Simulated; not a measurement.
Faces of germanium at no H or Cl on offer: the lowest computed structure of each face and its surface energy. Each slab's bottom is built like the top and closed by H; its share is half the symmetric H-closed slab's excess energy. Atoms count from the bulk crystal, ½ H2 and ½ Cl2 at 0 K; no zero-point or thermal terms; pairings within the small cells named, not the largest reconstructions. The bonded pairs started flat and stayed flat or nearly so; on real Ge(100) they tilt, which lowers the energy, so γ of (100) is too high here and that of the other paired faces may be too. On (110), symmetry kept the two surface atoms of the cell at one height; free to tilt, they can lower the energy as well, so its γ is an upper bound. On (111) the surface atoms also stayed at one height; real Ge(111) rebuilds with adatoms, which lowers the energy, so its γ is too high here as well. Small differences also carry the error of unlike k-meshes.

These are PBE (plane waves to 420 eV, PAW) values and carry that method's errors.

| face | area of the 1x1 cell (Å²) | structures tried | lowest structure | γ (J/m²) |
|---|---|---|---|---|
| (100) | 16.6 | 4 | 2 pairs of surface atoms bonded, no caps | 0.86 |
| (110) | 23.5 | 2 | no caps | 1.27 |
| (111) | 14.4 | 2 | no caps | 1.07 |
| (112) | 40.6 | 4 | 1 pair of surface atoms bonded, no caps | 0.89 |
| (113) | 27.5 | 4 | 1 pair of surface atoms bonded, no caps | (withheld) |
| (115) | 43.1 | 4 | 2 pairs of surface atoms bonded, no caps | 0.86 |
| (117) | 59.2 | 3 | 3 pairs of surface atoms bonded, no caps | 0.89 |
| (210) | 37.1 | 4 | no caps | 0.94 |
| (221) | 49.8 | 2 | no caps | (withheld) |

### Question
Complete the blanks.

### Answer

- (113), γ (J/m²): 0.84
- (221), γ (J/m²): 1.03
